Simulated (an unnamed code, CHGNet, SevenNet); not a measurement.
## C axis length of Ca(OH)2 (P-3m1, No. 164) at several levels of theory

No measured value is used here.

```tsv
level (code)	value (Å)
CHGNet 0.3.0 (CHGNet)	4.942
SevenNet-0 (SevenNet)	4.965
SevenNet-l3i5 (SevenNet)	4.956
LDA (unnamed code)	4.618
PBE (unnamed code)	5.006
PBEsol (unnamed code)	4.767
PBE-D3(BJ) (unnamed code)	4.775
PBE-D4 (unnamed code)	4.832
rVV10 (unnamed code)	4.804
HSE06 (unnamed code)	4.985
PBE0 (unnamed code)	4.974
```

CHGNet 0.3.0, SevenNet-0, SevenNet-l3i5, LDA, PBE, PBEsol, PBE-D3(BJ), PBE-D4, rVV10, HSE06, PBE0: the relaxation could not lower the start's symmetry, so the cell can be a saddle point above a distorted one. Cutoffs and k meshes differ between the levels. The unnamed code's density-functional and Hartree–Fock values are scalar-relativistic unless marked +SOC, with PAW data made under PBE.

Machine-learned potentials (CHGNet 0.3.0, SevenNet-0, SevenNet-l3i5) are trained on DFT data, which may include these solids.

The unnamed code is a first-principles code.
